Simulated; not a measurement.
MgSe (P6₃mc, No. 186, 4 atoms in the cell; start mp-1018040; a measured phase of this formula has another space group) was calculated with HSE06 (plane waves, PAW).

Run with plane-wave cutoff 460 eV, 9×9×4 k mesh (along the axes of the cell as run), Fermi–Dirac smearing 0.01 eV, scalar-relativistic PAW data made under PBE.

Cell (relaxed with PBEsol):

```cif
data_Mg2Se2
_chemical_formula_sum 'Mg2 Se2'
_space_group_name_H-M_alt 'P 1'
_space_group_IT_number 1
_cell_length_a 4.21943
_cell_length_b 4.21943
_cell_length_c 6.78487
_cell_angle_alpha 90.000
_cell_angle_beta 90.000
_cell_angle_gamma 120.000
loop_
_space_group_symop_operation_xyz
  'x, y, z'
loop_
_atom_site_label
_atom_site_type_symbol
_atom_site_fract_x
_atom_site_fract_y
_atom_site_fract_z
_atom_site_occupancy
Mg1 Mg 0.66667 0.33333 0.49766 1
Mg2 Mg 0.33333 0.66667 0.99766 1
Se1 Se 0.66667 0.33333 0.87734 1
Se2 Se 0.33333 0.66667 0.37734 1
```

Question: Predict the band gap.

Answer: 
* **band gap**: 3.65 eV (on the SCF k mesh)

Note: cell and atoms aren't relaxed at this level (pressure 0.4 GPa).

Spin–orbit coupling is not included.

Static lattice: no zero-point or thermal effects.

A start named mp-… is a Materials Project structure, which need not be a measured phase.
